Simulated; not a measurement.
# Step by step: formation energy of AlP (distorted zinc blende, Imm2) from the elements

We look at the formation energy of AlP (distorted zinc blende, Imm2) from the elements. Reaction: P (black phosphorus) + Al (fcc) → AlP (distorted zinc blende). The sign is products less reactants. The value is per atom of the solid.

AlP (distorted zinc blende, Imm2), 4 atoms in the cell, strained: lattice held at the given values. Conventional cell: a = 3.852 Å, b = 3.875 Å, c = 5.447 Å, α = β = γ = 90.00°.

Setting: static, neutral cells (PAW) whose structures rest at the PBE+D3(BJ) level. The program runs with its default PAW set. Other levels take these structures. The lattices are those relaxed with PBE+D3(BJ) or held as stated, so at other levels the solids can be strained, which adds to the spread.

Total energies of the cells in eV, at zero smearing width. They compare only within one column; the weights balance every element.

```tsv
cell	atoms	weight	PBE+D3(BJ)	PBEsol
AlP (distorted zinc blende)	4	+2	-2590.10491	-2531.46881
P (black phosphorus)	4	−1	-3024.16021	-2960.14376
Al (fcc)	1	−4	-537.84798	-524.54710
```

PBE+D3(BJ): 2 × (-2590.10491) − (-3024.16021) − 4 × (-537.84798) = -4.658 eV; dividing by 8 atoms gives -0.58 eV/atom.

PBEsol: 2 × (-2531.46881) − (-2960.14376) − 4 × (-524.54710) = -4.605 eV; dividing by 8 atoms gives -0.58 eV/atom.

What follows from the PBE+D3(BJ) value: A formula unit of AlP has 2 atoms, so it forms with -0.5822 × 2 = -1.164 eV, or -112.3 kJ/mol at 96.485 kJ/mol per eV.
